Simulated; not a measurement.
**PBE-D3(BJ) against r2SCAN+rVV10: Bi2Se3, holes 1.0×10^22 cm⁻³**

The reference is Bi2Se3 (space group R-3m, No. 166; a = 4.144 Å, c = 28.448 Å (hexagonal axes)).

(Cell as relaxed with PBE-D3(BJ).)

Levels (PAW): PBE-D3(BJ) (420 eV, no spin-orbit coupling); r2SCAN+rVV10 (500 eV, spin-orbit coupling left out).

Each level relaxes its own structure.

| base | PBE-D3(BJ) | r2SCAN+rVV10 |
|---|---|---|
| volume per atom | 28.21 Å³ | 29.02 Å³ |
| lattice parameter a | 7.832 bohr | 7.832 bohr |
| band gap | 0.16 eV | 0.60 eV |

Now apply this change: holes 1.0×10^22 cm⁻³, on a uniform background at fixed cell, with the atoms relaxed again.

| quantity | PBE-D3(BJ) | r2SCAN+rVV10 |
|---|---|---|
| Fermi level relative to the doped band's edge (positive inside the band; to 0.05 eV) | +0.80 eV | [?] |
| gap character | direct at Γ | [?] |
| gap between the host's bands | 0.41 eV | [?] |

Q: What does r2SCAN+rVV10 give?

A: 
- Fermi level relative to the doped band's edge (positive inside the band; to 0.05 eV), r2SCAN+rVV10: +0.75 eV
- gap character, r2SCAN+rVV10: direct at Γ
- gap between the host's bands, r2SCAN+rVV10: 0.83 eV

PBE-D3(BJ)'s Fermi level from band edge lies 0.05 eV above r2SCAN+rVV10's; PBE-D3(BJ)'s gap between the host's bands lies 0.42 eV below r2SCAN+rVV10's; the two agree on the gap character. Neither level is exact; r2SCAN+rVV10 is the comparison here, not a measurement.

Charged cell with a jellium background: band edges are those of the host's band count, energies are not comparable with the neutral cell, and many-body gap narrowing is missing. With Bi present, leaving out spin-orbit coupling can change the band edges. Stability against distortions was not tested. Bi2Se3 is a narrow-gap topological insulator whose band inversion at Γ comes from spin-orbit coupling, so the gaps here, computed without it, are not those of the real material.
